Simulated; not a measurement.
A geometry from early in the relaxation of Ag on the 1x1 (110) surface of 3C silicon carbide (cut with top plane C + Si), one in a 2x2 cell, started at the site 'hollow C-C-Si-Si'.

Host crystal: 3C silicon carbide, with a band gap (PBE, scalar-relativistic without spin-orbit coupling).

```
CELL_PARAMETERS angstrom
      6.19426     0.00000     0.00000
      0.00000     8.76000     0.00000
      0.00000     0.00000    27.00000
ATOMIC_POSITIONS crystal
  C  0.00000 0.36841 0.35704
  C  0.00000 0.86841 0.35704
  C  0.50000 0.36841 0.35704
  C  0.50000 0.86841 0.35704
  Si 0.25000 0.27125 0.36602
  Si 0.25000 0.77125 0.36602
  Si 0.75000 0.27125 0.36602
  Si 0.75000 0.77125 0.36602
  C  0.25000 0.11854 0.41341
  C  0.25000 0.61854 0.41341
  C  0.75000 0.11854 0.41341
  C  0.75000 0.61854 0.41341
  Si 0.00000 0.99658 0.41191
  Si 0.00000 0.49658 0.41191
  Si 0.50000 0.99658 0.41191
  Si 0.50000 0.49658 0.41191
  C  0.00000 0.37268 0.47117
  C  0.00000 0.87268 0.47117
  C  0.50000 0.37268 0.47117
  C  0.50000 0.87268 0.47117
  Si 0.25000 0.24764 0.47189
  Si 0.25000 0.74764 0.47189
  Si 0.75000 0.24764 0.47189
  Si 0.75000 0.74764 0.47189
  C  0.25000 0.12267 0.52883
  C  0.25000 0.62267 0.52883
  C  0.75000 0.12267 0.52883
  C  0.75000 0.62267 0.52883
  Si 0.00000 0.99762 0.52811
  Si 0.00000 0.49762 0.52811
  Si 0.50000 0.99762 0.52811
  Si 0.50000 0.49762 0.52811
  C  0.00000 0.36850 0.58659
  C  0.00000 0.86850 0.58659
  C  0.50000 0.36850 0.58659
  C  0.50000 0.86850 0.58659
  Si 0.25000 0.24654 0.58809
  Si 0.25000 0.74654 0.58809
  Si 0.75000 0.24654 0.58809
  Si 0.75000 0.74654 0.58809
  C  0.25000 0.11836 0.64296
  C  0.25000 0.61836 0.64296
  C  0.75000 0.11836 0.64296
  C  0.75000 0.61836 0.64296
  Si 0.00000 0.02120 0.63398
  Si 0.00000 0.52120 0.63398
  Si 0.50000 0.02120 0.63398
  Si 0.50000 0.52120 0.63398
  Ag 0.00000 0.28100 0.69259
```

Slab: 49 atoms, 7.7 Å thick at the start under the adsorbate (thin: gaps and levels are the slab's own); k 3x3x1, smearing 0.01 eV, dipole-corrected; one frame; held to the start's symmetry, so lower structures may exist; spin-polarised, no spin-orbit, no U, no dispersion correction.

Problem. Which of the free atoms feel forces over three tenths of the largest in PBE run with an electronic-structure code, and what are they? Held atoms (counted from 1): 1, 2, 3, 4, 5, 6, 7, 8, 9, 10, 11, 12, 13, 14, 15, 16, 17, 18, 19, 20, 21, 22, 23, 24.

Solution. 

| atom | Fx (eV/Å) | Fy | Fz |
|---|---|---|---|
| Si45 | 0.00 | -1.14 | -0.69 |
| Si37 | 0.08 | 0.27 | -1.02 |
| Si39 | -0.08 | 0.27 | -1.02 |
| Si46 | 0.00 | -0.33 | 0.91 |
| C41 | -0.31 | 0.23 | 0.79 |
| C43 | 0.31 | 0.23 | 0.79 |
| C33 | 0.00 | -0.09 | -0.52 |
| C36 | 0.00 | 0.53 | 0.05 |
| Si47 | 0.00 | -0.44 | 0.04 |
| Si48 | 0.00 | 0.41 | -0.06 |
